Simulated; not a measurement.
Cell A: BaTiO3 (cubic perovskite, Pm-3m), 5 atoms in the cell; spin state with PBE: run without spin, k-point mesh 8×8×8 on the run's own vectors.
Space group Pm-3m (No. 221); a = b = c = 4.019 Å, α = β = γ = 90.00°

| atom | site | symmetry | x | y | z |
|---|---|---|---|---|---|
| Ba | 1b | m-3m | 0.5000 | 0.5000 | 0.5000 |
| Ti | 1a | m-3m | 0.0000 | 0.0000 | 0.0000 |
| O | 3d | 4/mm.m | 0.0000 | 0.0000 | 0.5000 |

Cell B: BaTiO3 (P4mm), 5 atoms in the cell; spin state with PBE: run without spin, k-point mesh 8×8×8 on the run's own vectors.
```xyz
5
Lattice="3.9856 0.0000 0.0000 0.0000 3.9856 0.0000 0.0000 0.0000 4.2005" Properties=species:S:1:pos:R:3 pbc="T T T"
Ba     1.9928     1.9928     2.4833
Ti     0.0000     0.0000     0.4556
O      0.0000     1.9928     0.2531
O      1.9928     0.0000     0.2531
O      0.0000     0.0000     2.2676
```

Cell C: BaTiO3 (R3m), 5 atoms in the cell; spin state with PBE: run without spin, k-point mesh 8×8×8 on the run's own vectors.
```xyz
5
Lattice="2.8632 1.6531 2.3563 -2.8632 1.6531 2.3563 0.0000 -3.3061 2.3563" Properties=species:S:1:pos:R:3 pbc="T T T"
Ba     0.0000     0.0000     7.0445
Ti     0.0000     0.0000     3.4093
O      0.0000     1.6178     2.4744
O      1.4011    -0.8089     2.4744
O     -1.4011    -0.8089     2.4744
```

Computed with an electronic-structure code (plane waves, PAW), the program's default PAW set, cutoff 500 eV. The structures are at rest with PBE; other levels are single points on them. Neutral cells; Fermi-Dirac smearing of at most 0.05 eV in the solids, energies taken to zero width. The lattices are those relaxed with PBE, so at other levels the solids can be strained. Cells are local rest points, mostly with their start's symmetry. The runs are scalar-relativistic, without spin-orbit coupling. A dispersion term ran beside these levels; it doesn't touch the electrons. Gaps are highest filled to lowest empty Kohn-Sham level on the run's k-point mesh, states of defects and surfaces included; edges off the mesh make the true gap smaller, and under 0.08 eV counts as none; a gap is called direct where the least direct separation is within 0.02 eV of it.

**Question.** Rank these by band gap (eV) (lowest first), as r2SCAN gives it.

**Answer.** A (2.13 (indirect)), B (2.20 (indirect)), C (2.99 (indirect))

The program is a first-principles code.
